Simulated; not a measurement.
AlSb: response to strain

Base system: AlSb in the zinc blende structure (space group F-43m, No. 216; a = 6.177 Å). Axes: x, y, z lie along the cube axes.

Strains are applied to the cell and any free atomic positions relax; under biaxial strain the out-of-plane vector relaxes too.

Calculations: r2SCAN, no spin-orbit coupling.

Before the change:

```
Quantity    Value
--------  -------
Band gap  1.51 eV
```

Q: The aim is a band gap between 1.12 eV and 1.21 eV. Which of these changes reaches it?
(A) biaxial strain −2.92 %, plane normal [110], relaxed out of plane
(B) isotropic strain −1.22 %
(C) uniaxial strain ε_xx = +0.85 %
(D) biaxial strain −3.06 %, plane normal [111], relaxed out of plane

A: D, biaxial strain −3.06 %, plane normal [111], relaxed out of plane. It gives 1.16 eV; isotropic strain −1.22 % gives 1.45 eV; biaxial strain −2.92 %, plane normal [110], relaxed out of plane gives 0.93 eV; uniaxial strain ε_xx = +0.85 % gives 1.48 eV. Changes not listed may reach it too

With Sb present, leaving out spin-orbit coupling can change the band edges. Stability against distortions was not tested.
